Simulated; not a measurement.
Start from WSe2 in the 2H-MoS2 type structure (space group P6_3/mmc, No. 194; a = 3.279 Å, c = 12.786 Å; layered, stacked along the Cartesian z axis).

Level of theory: PBE-D3(BJ), PAW, 420 eV (without spin-orbit coupling), earlier PAW set.

Free-standing slabs (3 atom(s) a layer) normal to the stacking axis with 15 Å of vacuum; in-plane cell relaxed.

One change was made to it. Results:

| quantity | base | after |
|---|---|---|
| band gap | 0.87 eV | 1.08 eV |
| gap character | – | indirect, Γ → K–Γ (45 % along) |
| excess energy per area of both faces (slab less bulk energy over the cell's area: twice a surface energy) | – | 0.62 J/m² |

What was done to the base?
(A) 2 layers
(B) 1 layer
(C) 4 layers
(D) 3 layers

D, 3 layers. For comparison, the band gap in the other runs: 4 layers gives 1.00 eV; 1 layer gives 1.65 eV; 2 layers gives 1.27 eV.

Slab and bulk use different k-meshes, which limits the precision of the excess energy. Spin-orbit coupling, missing from the scalar runs, can matter with W. No phonon test of stability was made. Labels are those of the standard path for the cell's own space group.
